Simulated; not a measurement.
Consider CsSnBr3 in the cubic perovskite structure (space group Pm-3m, No. 221; a = 5.896 Å). Axes: x, y, z lie along the cube axes.

(Cell as relaxed with PBE.)

Levels (PAW): PBE (420 eV, spin-orbit coupling left out); PBEsol (420 eV, no SOC).

Each level relaxes its own structure.

```csv
base,PBE,PBEsol
volume per atom,41.00 Å³,38.31 Å³
lattice parameter a,5.896 Å,5.764 Å
band gap,0.65 eV,0.22 eV
```

Perturbation: uniaxial stress, 2 GPa compression along x, with the cell and atoms free to relax against it.

| quantity | PBE | PBEsol |
|---|---|---|
| volume per atom | 39.88 Å³ | (withheld) |
| energy relative to the base (free energy F) | +9.3 meV/atom | (withheld) |
| band gap | 0.38 eV | (withheld) |

**Question.** What does PBEsol give?

**Answer.** 
- volume per atom, PBEsol: 37.33 Å³
- energy relative to the base (free energy F), PBEsol: +7.5 meV/atom
- band gap, PBEsol: zero

PBE's volume per atom lies 2.55 Å³ above PBEsol's (6.8 %); PBE's energy relative to the base lies 1.8 meV/atom above PBEsol's; they disagree on the band gap. Neither level is exact; PBEsol is the comparison here, not a measurement.

A case with no gap was solved on a k-mesh chosen for an insulator, which is coarse for it. Load acts through the strain it causes; cell and atoms are relaxed under it. Stability under load was not tested beyond the relaxation. All final runs are without spin polarisation. Many cubic perovskites are stable only at high temperature; tilts and polar distortions were not tested. A zero or small gap of CsSnBr3 can be the functional's error rather than a property of the material.
